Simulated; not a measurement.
**Pt: response to strain**

Base system: Pt in the fcc (Cu type) structure (space group Fm-3m, No. 225; a = 3.972 Å; relaxed with 0.1 eV smearing). Axes: x, y, z lie along the cube axes.

Strains are applied to the cell and any free atomic positions relax.

Level of theory: PBE (plane waves to 420 eV, PAW, scalar-relativistic without spin-orbit coupling), earlier PAW set.

Candidates:
(a) strain tensor (xx, yy, zz, yz, xz, xy) = (+2.25, −0.84, +1.92, +1.08, +0.16, +0.94) %
(b) uniaxial strain ε_zz = +4.75 %
(c) isotropic strain +1.23 %
(d) uniaxial strain ε_yy = +5.45 %

Notes on the quantities. energy relative to the base: free energy F.

**Question.** Order them by energy relative to the base, highest first.

**Answer.** (d) uniaxial strain ε_yy = +5.45 % (+40 meV/atom), (b) uniaxial strain ε_zz = +4.75 % (+31 meV/atom), (a) strain tensor (xx, yy, zz, yz, xz, xy) = (+2.25, −0.84, +1.92, +1.08, +0.16, +0.94) % (+17 meV/atom), (c) isotropic strain +1.23 % (+16 meV/atom)

Whether these cells are dynamically stable was not tested. All final runs are without spin polarisation. Pt lies near a magnetic instability that expansion can trigger; it was not tested.

The program is a first-principles code.
